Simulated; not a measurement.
## Cohesive energy of L1₀ (CuAu-type) CoPt at several levels of theory

No measured value is used here.

```csv
level (code),value (eV/atom),cell (Å³/atom)
LDA,(withheld),12.59
BLYP,4.40,14.29
PBE,5.37,13.52
RPBE,(withheld),13.84
PBEsol-D3(BJ),6.77,12.59
r²SCAN,5.34,13.36
HSE06-D3(BJ),5.26,13.62
```

Problem. Some entries are withheld; supply them.

Solution. 
- LDA, value (eV/atom): 6.94
- RPBE, value (eV/atom): 4.71

Free atoms are spin-polarised, in the lowest state found; at levels without +SOC their spin–orbit coupling is left out. Spin-polarised runs: LDA (parallel moments), BLYP (parallel moments), PBE (parallel moments), RPBE (parallel moments), PBEsol-D3(BJ) (parallel moments), r²SCAN (parallel moments), HSE06-D3(BJ) (parallel moments). Density-functional levels without +SOC have no spin–orbit coupling, which shifts binding energies of heavy elements. BLYP, PBE, PBEsol-D3(BJ), HSE06-D3(BJ): the free atom's electronic state is in doubt. Each level is taken at its own relaxed cell. Cutoffs and k meshes differ between the levels. The program's density-functional and Hartree–Fock values are scalar-relativistic unless marked +SOC, with PAW data made under PBE.
